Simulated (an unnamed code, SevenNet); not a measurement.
Equilibrium volume per atom of LaI₃ (Cmcm, No. 63; structure not from a measured cell) at several levels of theory

No measured value is used here.

```csv
level (code),value (Å³/atom)
SevenNet-0 (SevenNet),(withheld)
SevenNet-l3i5 (SevenNet),45.28
LDA (unnamed code),36.10
PBE (unnamed code),45.28
PBEsol (unnamed code),(withheld)
PBE-D3(BJ) (unnamed code),38.03
r²SCAN (unnamed code),41.45
r²SCAN-D4 (unnamed code),(withheld)
r²SCAN+rVV10 (unnamed code),39.09
```

Question: Some entries are withheld; supply them.

Answer: 
- SevenNet-0 (SevenNet), value (Å³/atom): 43.52
- PBEsol (unnamed code), value (Å³/atom): 38.45
- r²SCAN-D4 (unnamed code), value (Å³/atom): 39.99

SevenNet-0, SevenNet-l3i5, LDA, PBE, PBEsol, PBE-D3(BJ), r²SCAN, r²SCAN-D4, r²SCAN+rVV10: the relaxation could not lower the start's symmetry, so the cell can be a saddle point above a distorted one. The unnamed code's density-functional and Hartree–Fock values are scalar-relativistic unless marked +SOC, with PAW data made under PBE.

Machine-learned potentials (SevenNet-0, SevenNet-l3i5) are trained on DFT data, which may include these solids.
